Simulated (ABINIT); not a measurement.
## A self-consistent single point of SiC (F-43m, 2 atoms in the cell) with ABINIT

Method: PBE, norm-conserving pseudopotentials (PseudoDojo nc-sr-05 PBE standard) (plane waves; ABINIT).

Input as run:

```
# SiC, PseudoDojo nc-sr-05 PBE standard
pp_dirpath "./"
pseudos "Si.upf, C.upf"
acell 3*1.0
rprim
         0.0000000000    4.1196029517    4.1196029517
         4.1196029517    0.0000000000    4.1196029517
         4.1196029517    4.1196029517    0.0000000000
natom 2
ntypat 2
znucl 14 6
typat 1 2
xcart
         0.0000000000    0.0000000000    0.0000000000
         1.0900000000    1.0900000000    1.0900000000
      Angstrom
ecut 1116 eV
ixc 11
occopt 3
tsmear 0.00073499
nband 9
kptopt 1
ngkpt 10 10 10
nshiftk 1
shiftk 0 0 0
nstep 80
toldfe 1.0e-09
prtwf 0
prtden 0
enunit 1
```

Output, abridged:

```
 Symmetries : space group F-4 3 m (#216); Bravais cF (face-center cubic)

 -outvars: echo values of preprocessed input variables --------
            acell      1.0000000000E+00  1.0000000000E+00  1.0000000000E+00 Bohr
             ecut      4.10122471E+01 Hartree
           enunit           1
              ixc          11
         kptrlatt       10    0    0      0   10    0      0    0   10
          kptrlen      5.82599837E+01
            natom           2
            nband           9
            ngfft          36      36      36
             nkpt          47
            nstep          80
             nsym          24
           ntypat           2
           occopt           3
            rprim      0.0000000000E+00  4.1196029517E+00  4.1196029517E+00
                       4.1196029517E+00  0.0000000000E+00  4.1196029517E+00
                       4.1196029517E+00  4.1196029517E+00  0.0000000000E+00
          spgroup         216
           toldfe      1.00000000E-09 Hartree
           tsmear      7.34990000E-04 Hartree
            typat      1  2
             xred      0.0000000000E+00  0.0000000000E+00  0.0000000000E+00
                       2.5000000000E-01  2.5000000000E-01  2.5000000000E-01
            znucl       14.00000    6.00000

== DATASET  1 ==================================================================

 Exchange-correlation functional for the present dataset will be:
  GGA: Perdew-Burke-Ernzerhof functional - ixc=11
 Citation for XC functional:
  J.P.Perdew, K.Burke, M.Ernzerhof, PRL 77, 3865 (1996)

 Real(R)+Recip(G) space primitive vectors, cartesian coordinates (Bohr,Bohr^-1):
 R(1)=  0.0000000  4.1196030  4.1196030  G(1)= -0.1213709  0.1213709  0.1213709
 R(2)=  4.1196030  0.0000000  4.1196030  G(2)=  0.1213709 -0.1213709  0.1213709
 R(3)=  4.1196030  4.1196030  0.0000000  G(3)=  0.1213709  0.1213709 -0.1213709
 Unit cell volume ucvol=  1.3982862E+02 bohr^3
 Angles (23,13,12)=  6.00000000E+01  6.00000000E+01  6.00000000E+01 degrees

 getcut: wavevector=  0.0000  0.0000  0.0000  ngfft=  36  36  36
         ecut(hartree)=     41.012   => boxcut(ratio)=   2.14343

12 -101130 2 -1 1510                          pspcod,pspxc,lmax,lloc,mmax
     nproj     2     2     2

12 -101130 1 -1 1248                          pspcod,pspxc,lmax,lloc,mmax
     nproj     2     2     0

   1.09253472E+02                                ecore*ucvol(ha*bohr**3)

_setup2: Arith. and geom. avg. npw (full set) are    1754.519    1754.503

--- !BeginCycle
solver: {iscf: 7, nstep: 80, nline: 4, wfoptalg: 0, }
tolerances: {toldfe: 1.00E-09, }
...

     iter   Etot(hartree)      deltaE(h)  residm     vres2
 ETOT  1  -10.166704377555    -1.017E+01 9.408E-02 5.131E+02
 ETOT  2  -10.230130054937    -6.343E-02 4.316E-02 2.210E+02
 ETOT  3  -10.269954362279    -3.982E-02 3.082E-03 2.090E-01
 ETOT  4  -10.269975456755    -2.109E-05 1.056E-03 6.606E-03
 ETOT  5  -10.269975811797    -3.550E-07 1.297E-04 2.346E-04
 ETOT  6  -10.269975827119    -1.532E-08 9.702E-05 1.388E-06
 ETOT  7  -10.269975827231    -1.115E-10 2.451E-05 1.595E-08
 ETOT  8  -10.269975827232    -9.646E-13 2.382E-05 4.570E-10

 At SCF step    8, etot is converged :
  for the second time, diff in etot=  9.646E-13 < toldfe=  1.000E-09

 Cartesian components of stress tensor (hartree/bohr^3)
  sigma(1 1)= -9.93698164E-05  sigma(3 2)=  0.00000000E+00
  sigma(2 2)= -9.93698164E-05  sigma(3 1)=  0.00000000E+00
  sigma(3 3)= -9.93698164E-05  sigma(2 1)=  0.00000000E+00

 ----iterations are completed or convergence reached----

 reduced coordinates (array xred) for    2 atoms
       0.000000000000      0.000000000000      0.000000000000
       0.250000000000      0.250000000000      0.250000000000
 cartesian forces (eV/Angstrom) at end:
    1     -0.00000000000000    -0.00000000000000    -0.00000000000000
    2     -0.00000000000000    -0.00000000000000    -0.00000000000000
 frms,max,avg= 0.0000000E+00 0.0000000E+00   0.000E+00  0.000E+00  0.000E+00 e/A
 length scales=  1.000000000000  1.000000000000  1.000000000000 bohr
              =  0.529177208590  0.529177208590  0.529177208590 angstroms
 Fermi (or HOMO) energy (eV) =   7.46437   Average Vxc (eV)= -11.28578
 Eigenvalues (   eV  ) for nkpt=  47  k points:
 kpt#   1, nband=  9, wtk=  0.00100, kpt=  0.0000  0.0000  0.0000 (reduced coord)
  -8.57777    6.81984    6.81984    6.81984   13.02832   14.12287   14.12287   14.12287
  21.34154
 prteigrs : prtvol=0 or 1, do not print more k-points.

--- !EnergyTerms
comment             : Components of total free energy in Hartree
kinetic             :  5.88752992552535E+00
hartree             :  1.16738490622302E+00
xc                  : -3.77794207251568E+00
Ewald energy        : -1.04608101456358E+01
psp_core            :  7.81338400878356E-01
local_psp           : -4.12789254363571E+00
non_local_psp       :  2.60415701928909E-01
internal            : -1.02699758272316E+01
'-kT*entropy'       :  2.50879776671620E-16
total_energy        : -1.02699758272316E+01
total_energy_eV     : -2.79460254467719E+02
band_energy         :  2.72375975163612E-01
...

-Cartesian components of stress tensor (GPa)         [Pressure=  2.9236E+00 GPa]
- sigma(1 1)= -2.92356044E+00  sigma(3 2)=  0.00000000E+00
- sigma(2 2)= -2.92356044E+00  sigma(3 1)=  0.00000000E+00
- sigma(3 3)= -2.92356044E+00  sigma(2 1)=  0.00000000E+00

 Calculation completed.
```

The run converged in 8 iterations.

The starting cell has typed, rounded lattice constants, without a prior relaxation at this level.
